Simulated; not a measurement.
Results of PBE (plane waves, PAW) for L1₂ (Cu3Au-type) Ni3Fe.

Numerical settings: plane-wave cutoff 520 eV, 18×18×18 k mesh, Fermi–Dirac smearing of 0.042 eV width, spin-polarised with parallel moments, scalar-relativistic PAW data made under PBE.

Computed at the level's own relaxed cell.

Elastic tensor (GPa, Voigt notation, ions relaxed):

```
  275.6   153.5   153.5     0.0     0.0     0.0
  153.5   275.6   153.5     0.0     0.0     0.0
  153.5   153.5   275.6     0.0     0.0     0.0
    0.0     0.0     0.0   129.5     0.0     0.0
    0.0     0.0     0.0     0.0   129.5     0.0
    0.0     0.0     0.0     0.0     0.0   129.5
```

Problem. Work out the Voigt, Reuss and Hill averages of the bulk and shear moduli, Young's modulus and Poisson's ratio from the printed constants.

Solution. K_V = [C11 + C22 + C33 + 2(C12 + C13 + C23)]/9 = [826.8 + 2 × 460.5]/9 = 194.2 GPa. G_V = [826.8 − 460.5 + 3 × 388.5]/15 = 102.1 GPa. From the compliances S = C⁻¹, K_R = 194.2 and G_R = 89.4 GPa. Hill means: K = 194.2, G = 95.8 GPa. E = 9KG/(3K + G) = 247 GPa, ν = (3K − 2G)/(6K + 2G) = 0.29, K/G = 2.03.
